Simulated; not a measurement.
Start of a relaxation of MgF2-1T monolayer:

```yaml
crystal:
  lattice:
    - [3.10000, 0.00000, 0.00000]
    - [-1.55000, 2.68468, 0.00000]
    - [0.00000, 0.00000, 20.38200]
  atoms:
    - { symbol: F, position: [0.66667, 0.33333, 0.44157] }
    - { symbol: Mg, position: [0.00000, 0.00000, 0.50000] }
    - { symbol: F, position: [0.33333, 0.66667, 0.55843] }
```

Calculation: PBE+D3(BJ) (plane waves to 420 eV, PAW). Scalar-relativistic, without spin–orbit coupling. Its k-point mesh 12×12×1, Fermi–Dirac width 0.01 eV.

Held fixed: cell quantities c, alpha, beta; free forces relaxed under 0.01 eV/Å.

Question: What does it relax into, and how much energy is released?

Answer: The energy falls by 0.551 eV, and the end has space group P-3m1, which the start had and the run cannot lower.

```yaml
crystal:
  lattice:
    - [3.09558, 0.00000, 0.00000]
    - [-1.54779, 2.68085, 0.00000]
    - [0.00000, 0.00000, 20.38200]
  atoms:
    - { symbol: F, position: [0.66667, 0.33333, 0.45357] }
    - { symbol: Mg, position: [0.00000, 0.00000, 0.50000] }
    - { symbol: F, position: [0.33333, 0.66667, 0.54643] }
```
